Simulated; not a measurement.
Start of a relaxation of SnS2 on HfS2 (HfS2 octahedral (1T); SnS2 octahedral (1T); layers strained to one cell):

```yaml
crystal:
  lattice:
    - [3.61773, 0.00000, 0.00000]
    - [-1.80887, 3.13305, 0.00000]
    - [0.00000, 0.00000, 26.96000]
  atoms:
    - { symbol: S, position: [0.66667, 0.33333, 0.33383] }
    - { symbol: Hf, position: [0.00000, 0.00000, 0.38761] }
    - { symbol: S, position: [0.33333, 0.66667, 0.44139] }
    - { symbol: S, position: [0.33333, 0.66667, 0.55638] }
    - { symbol: Sn, position: [0.00000, 0.00000, 0.61128] }
    - { symbol: S, position: [0.66667, 0.33333, 0.66617] }
```

Level of theory: PBE+D3(BJ) (plane waves to 420 eV, PAW). Spin–orbit coupling is left out. Its k-point mesh 9×9×1, Fermi–Dirac width 0.01 eV. A dipole correction is on.

Held fixed: the whole cell; free forces relaxed under 0.012 eV/Å.

Question: What does it relax into, and how much energy is released?

Answer: The energy falls by 0.052 eV, and the end has space group P3m1, which the start had and the run cannot lower; the largest move of an atom within the cell is 0.229 Å (S6).

```yaml
crystal:
  lattice:
    - [3.61773, 0.00000, 0.00000]
    - [-1.80887, 3.13305, 0.00000]
    - [0.00000, 0.00000, 26.96000]
  atoms:
    - { symbol: S, position: [0.66667, 0.33333, 0.32593] }
    - { symbol: Hf, position: [0.00000, 0.00000, 0.37990] }
    - { symbol: S, position: [0.33333, 0.66667, 0.43377] }
    - { symbol: S, position: [0.33333, 0.66667, 0.56341] }
    - { symbol: Sn, position: [0.00000, 0.00000, 0.61901] }
    - { symbol: S, position: [0.66667, 0.33333, 0.67465] }
```
